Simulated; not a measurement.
We consider theta Al2O3 (model structure), described by r²SCAN (PAW).

Settings: plane-wave cutoff 500 eV, 12×12×6 k mesh (along the axes of the cell as run), gaussian smearing 0.02 eV, scalar-relativistic PAW data made under PBE.

Cell (relaxed at this level):

```cif
data_Al4O6
_chemical_formula_sum 'Al4 O6'
_space_group_name_H-M_alt 'P 1'
_space_group_IT_number 1
_cell_length_a 6.07968
_cell_length_b 6.07968
_cell_length_c 5.62023
_cell_angle_alpha 76.359
_cell_angle_beta 103.641
_cell_angle_gamma 152.312
loop_
_space_group_symop_operation_xyz
  'x, y, z'
loop_
_atom_site_label
_atom_site_type_symbol
_atom_site_fract_x
_atom_site_fract_y
_atom_site_fract_z
_atom_site_occupancy
Al1 Al 0.90959 0.09041 0.20433 1
Al2 Al 0.09041 0.90959 0.79567 1
Al3 Al 0.34198 0.65802 0.68284 1
Al4 Al 0.65802 0.34198 0.31716 1
O1 O 0.83936 0.16064 0.89114 1
O2 O 0.16064 0.83936 0.10886 1
O3 O 0.82653 0.17347 0.43300 1
O4 O 0.17347 0.82653 0.56700 1
O5 O 0.50485 0.49515 0.74267 1
O6 O 0.49515 0.50485 0.25733 1
```

Q: Predict the band gap.

A: 
band gap: 5.55 eV (on the SCF k mesh)

Note: the relaxation could raise the start's symmetry but not lower it, so the cell can be a saddle point.

Computed values are for the static lattice.

Computing time: around 2.5 core-minutes (rough).

A model structure was made by putting elements into a prototype or built by hand; it is no filed structure, need not be a known phase, and can be a saddle point held by its symmetry.

The program is a first-principles code.
